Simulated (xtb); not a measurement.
xtb 6.7.1, GFN1-xTB: Ru(hfac)(k2OAc)2, charge 0, multiplicity 2, 29 atoms. The geometry is a generated start, not checked to be a minimum at this level.

```
Property                                                                                                       Result
------------------------  -------------------------------------------------------------------------------------------
method                                                                                                       GFN1-xTB
--acc                                                                                                     1 (default)
--etemp (K)                                                                                             300 (default)
detailed input (--input)  none: ANC optimiser, Lindh (1995) Hessian, microcycle=20, maxdispl=1.0, hlow=0.01 (default)
basis functions                                                                                                   108
valence electrons                                                                                                 129
```

```xyz
29

Ru    -0.1744     0.3999     0.6419
F     -1.4902    -3.7120    -1.2409
C     -0.1736    -3.5213    -1.1152
F      0.4013    -4.0497    -2.2007
F      0.2371    -4.2345    -0.0666
C      0.1444    -2.0186    -0.9307
C      0.7868    -1.3589    -1.9793
C      1.0884     0.0080    -1.9396
C      1.8587     0.5416    -3.1700
F      2.1301     1.8366    -3.0727
F      3.0188    -0.1066    -3.3331
F      1.1560     0.3588    -4.2961
O      0.8236     0.8490    -1.0564
O     -0.2226    -1.5573     0.1758
H      1.0798    -1.9208    -2.8518
C     -2.5108     3.4774    -0.0374
C     -1.6232     2.2991     0.2113
O     -0.6139     2.3829     0.9670
O     -1.8461     1.1820    -0.3292
H     -3.5444     3.1972     0.1531
H     -2.2128     4.3041     0.5997
H     -2.4289     3.7660    -1.0837
C      0.7510    -0.4398     4.3488
C      0.3964    -0.1543     2.9238
O      1.2839    -0.0285     2.0364
O     -0.8026    -0.0139     2.5549
H      0.0760    -1.1907     4.7508
H      1.7835    -0.7699     4.4113
H      0.6276     0.4740     4.9285
```

Charge 0 and multiplicity 2 are set for this test and not shown to be the ground state. GFN-xTB has no spin term: --uhf 1 sets the occupations alone.

The structure is relaxed from this start with --opt LEVEL for the levels crude, sloppy, loose, lax, normal, tight, vtight, extreme, once each. Up to the end of the extreme run atoms move by at most 0.95 Å along an axis.

Problem. Choose the cheapest level whose final energy lies within 1 meV of that of extreme.

Solution. tight: 62 cycles against 76, ending 0.13 meV above.

| level | cycles | energy above the extreme run (meV) | gradient norm (eV/Å) |
|---|---|---|---|
| crude | 4 | 22 | 0.35 |
| sloppy | 6 | 17 | 0.13 |
| loose | 7 | 16 | 0.17 |
| lax | 13 | 11 | 0.054 |
| normal | 45 | 1.5 | 0.043 |
| tight | 62 | 0.13 | 0.029 |
| vtight | 69 | under 0.01 | 0.0089 |
| extreme | 76 | — | 0.0023 |
